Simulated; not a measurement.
The parent structure is MgO in the rock salt structure (space group Fm-3m, No. 225; a = 4.2537 Å). Axes: x, y, z lie along the cube axes.

Levels (PAW): PBE (420 eV, without spin-orbit coupling); HSE06 (420 eV, scalar-relativistic without spin-orbit coupling).

Its gap is 4.46 eV with PBE and 6.17 eV with HSE06.

One thing is altered: tensile biaxial strain of 3.75 % in the plane normal to [110], as in epitaxy on a mismatched substrate; the out-of-plane cell vector and the atoms relax.

With PBE the gap becomes 3.71 eV.

Q: If the HSE06 correction stayed the same, what would the HSE06 gap be, and what does the HSE06 run give?

A: A rigid correction of +1.71 eV gives 5.42 eV. The HSE06 run gives 5.37 eV, so the correction itself changes by -0.05 eV.

A biaxial case was relaxed in a doubled cell and then solved in the primitive one. Single points use the geometry relaxed with PBE. Stability against distortions was not tested.
